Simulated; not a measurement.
Step 1 of the relaxation of N vacancy in zinc-blende BN, charge +1: positions (Å) and forces (eV/Å). These are PBE, PAW (plane waves to 420 eV) values and carry that method's errors. 2×2×2 shifted k-points, no spin polarisation. The relaxation began from the geometry relaxed at the charge before, with small random moves.

```
63
Lattice="7.2497 0.0000 0.0000 0.0000 0.0000 -7.2497 0.0000 7.2497 0.0000" Properties=species:S:1:pos:R:3:forces:R:3 pbc="T T T"
B      0.0424    -0.0010    -0.0212   -1.5467    0.2659   -0.0806
B     -0.1011     1.6946    -1.9470    0.7564    0.8229    1.6505
B      1.9516     1.6915     0.1621   -1.1027    0.7680   -2.5929
B      1.8412     0.0083    -1.8170   -0.9808   -0.2540    0.3027
N      0.9381     0.9048    -2.7016   -0.9969    0.2078   -1.4133
N      2.6767     0.9213    -0.9277    2.0084    0.3244    0.9884
N      2.7046     2.7420    -2.7417    1.3351   -0.6563   -0.3393
B     -0.1296     3.7287     0.1121    1.2720   -0.9163   -0.8807
B     -0.0071     5.4109    -1.8167    0.5768    1.1889    0.4737
B      1.7855     5.4298     0.0127    0.2855    0.4391   -0.8103
B      1.9830     3.7503    -1.9529   -2.6166   -1.0030    0.7007
N      0.8936     6.3776    -0.9118    0.7419   -1.4869   -0.2087
N      0.8954     4.5154    -2.6801    0.6146    0.2732   -1.7354
N      2.6814     4.4973    -0.9121    1.4190    0.9800    0.8416
N      2.7144     6.3468    -2.7209    0.3501   -0.3550   -0.1890
B      0.0057    -0.0343    -3.6677   -0.1422    0.6991    1.0760
B      0.0345     1.8057    -5.4187   -0.8212    0.3186   -1.1280
B      1.8169     1.8009    -3.6652   -0.0960    0.6514    1.2467
B      1.8431     0.0115    -5.4505   -0.6716   -0.7136    0.0951
N      0.9413     2.7294    -4.5456   -1.3921   -0.2793    0.4025
N      0.9028     0.9180    -6.3965    0.5192   -0.1851    2.0322
N      2.7183     0.9095    -4.5377    0.3617   -0.0068   -0.1944
N      2.7165     2.7152    -6.3260    0.3166    0.3243    0.0695
B     -0.0157     3.6423    -3.6514    1.0398   -0.7978    1.2506
B     -0.0060     5.4238    -5.4087    0.1340    0.9324   -1.0089
B      1.8033     5.4326    -3.6614    0.3185    0.5005    1.1845
B      1.8005     3.6477    -5.4168    0.5438   -0.6799   -0.7017
N      0.9088     6.3427    -4.5321    0.1243   -0.1848   -0.5379
N      0.9265     4.5292    -6.3319   -1.3589   -0.1806   -0.0585
N      2.7155     4.5280    -4.5383    0.3621    0.4665   -0.1280
N      2.7141     6.3379    -6.3487    0.5430    0.0586    0.0408
B      3.6743    -0.0103     0.0212   -1.3286    0.0557   -0.8653
B      3.6409     1.8314    -1.8449   -0.9248   -0.0887    1.0147
B      5.4015     1.8040    -0.0085    1.1656    0.3235   -0.0055
B      5.4581    -0.0196    -1.8439   -0.7181    0.3715    0.6950
N      4.5232     2.7265    -0.8781    0.0985   -0.1872   -1.3110
N      4.5244     0.9129    -2.7230    0.3733    0.0774   -0.4221
N      6.3215     0.9205    -0.9218    0.7373   -0.4996   -0.2516
N      6.3693     2.7401    -2.6871   -0.5995   -0.7792   -1.8289
B      3.6318     3.6019     0.0190   -0.5315    0.3827   -0.6287
B      3.6266     5.4338    -1.8057   -0.0721    0.3466   -0.2204
B      5.3936     5.4379     0.0199    1.4133    0.5641   -0.8188
B      5.4425     3.6074    -1.8449    0.0384    0.6584    1.5954
N      4.5282     6.3438    -0.9092    0.0701   -0.2196   -0.0123
N      4.5357     4.5256    -2.7225    0.1334    0.1429   -0.2147
N      6.3646     4.5547    -0.9199   -1.2325   -1.0841    0.8765
N      6.3494     6.3354    -2.7240    0.0683   -0.2582   -0.5565
B      3.6297     0.0006    -3.6268   -0.1808   -0.0809    0.0760
B      3.6279     1.8322    -5.4339    0.3045   -0.6174    0.1913
B      5.4222     1.8348    -3.6426    0.5227   -0.7807    0.2953
B      5.4330     0.0001    -5.4439    0.5208    0.0748   -0.0710
N      4.5326     2.7251    -4.5365    0.0717    0.3976    0.0719
N      4.5368     0.9132    -6.3479   -0.3614   -0.1886    0.3418
N      6.3498     0.9060    -4.5449    0.1665    0.1713    0.4405
N      6.3374     2.6940    -6.3456    0.0611    1.0938    0.3741
B      3.6624     3.6574    -3.6684   -0.9444   -0.5632    0.8000
B      3.6309     5.4356    -5.4414   -0.4351    0.3434   -0.0179
B      5.4424     5.4357    -3.6301   -0.2172    0.4111    0.3385
B      5.4195     3.6589    -5.3982    0.3545   -1.1072   -1.3330
N      4.5311     6.3471    -4.5325    0.0585   -0.1753   -0.0846
N      4.5284     4.5361    -6.3514   -0.3321   -0.2997    0.6805
N      6.3415     4.5292    -4.5305   -0.0452    0.1611    0.2331
N      6.3493     6.3461    -6.3476   -0.1321   -0.1682    0.2700
```

The cell's energy here lies 1.58 eV above the relaxed end, reached after 5 steps.
